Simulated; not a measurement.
Consider PbI₂ in the CdI2 type structure (space group P-3m1, No. 164; a = 4.5590 Å, c = 6.9727 Å). Axes: x lies along a and z along c of the hexagonal cell.

(Cell as relaxed with PBE-D3(BJ).)

Levels (PAW): PBE-D3(BJ) (420 eV, spin-orbit coupling left out); PBEsol-D3(BJ) (420 eV, without spin-orbit coupling).

Each level relaxes its own structure.

```tsv
base	PBE-D3(BJ)	PBEsol-D3(BJ)
volume per atom	41.84 Å³	38.35 Å³
lattice parameter a	4.559 Å	4.439 Å
band gap	2.18 eV	1.92 eV
```

One thing is altered: uniaxial stress, 1 GPa compression along z, with the cell and atoms free to relax against it.

```json
[
 {"quantity": "strain response (xx, yy, zz)", "PBE-D3(BJ)": "(+2.34, +2.34, −6.88) %", "PBEsol-D3(BJ)": "(+2.13, +2.13, −5.28) %"},
 {"quantity": "electron mass", "PBE-D3(BJ)": "1.1 mₑ along k, 0.24 mₑ across (at A)", "PBEsol-D3(BJ)": "0.87 mₑ along k, 0.21 mₑ across (at A)"},
 {"quantity": "hole mass", "PBE-D3(BJ)": "0.44 mₑ along z, 0.55 mₑ across (at H)", "PBEsol-D3(BJ)": "0.61 mₑ along k, 0.31 mₑ across (at A)"},
 {"quantity": "band gap", "PBE-D3(BJ)": "1.96 eV", "PBEsol-D3(BJ)": "1.82 eV"}
]
```

PBE-D3(BJ)'s band gap lies 0.14 eV above PBEsol-D3(BJ)'s. Neither level is exact; PBEsol-D3(BJ) is the comparison here, not a measurement.

Spin-orbit coupling, missing from the scalar runs, can matter with I and Pb. Masses are band curvatures over ±0.01 Å⁻¹ around the edge. Along k means along the line from Γ to the band edge. Beyond what the load breaks, stability against distortions was not tested.
